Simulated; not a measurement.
**HfS2, pressure series**

The reference is HfS₂ in the CdI2 type structure (space group P-3m1, No. 164; a = 3.5475 Å, c = 5.5768 Å; layered, stacked along the Cartesian z axis).

Cell and atoms are relaxed at each pressure.

All numbers come from PBEsol-D3(BJ)/PAW, no spin-orbit coupling.

**Question.** Only one of these has no band gap. Which?
(A) pressure 7.5 GPa
(B) pressure 0.7 GPa
(C) pressure −2 GPa
(D) pressure −1 GPa

**Answer.** A, pressure 7.5 GPa. Computed: pressure 7.5 GPa: zero; pressure −2 GPa: 0.80 eV; pressure 0.7 GPa: 0.36 eV; pressure −1 GPa: 0.60 eV

A case with no gap was solved on a k-mesh chosen for an insulator, which is coarse for it. Spin-orbit coupling, missing from the scalar runs, can matter with Hf. Load acts through the strain it causes; cell and atoms are relaxed under it. Stability against distortions was not tested. Competing high-pressure phases were not computed. The final runs are not spin-polarised. The zero or small gap of HfS2 under pressure 7.5 GPa can change with the level of theory.
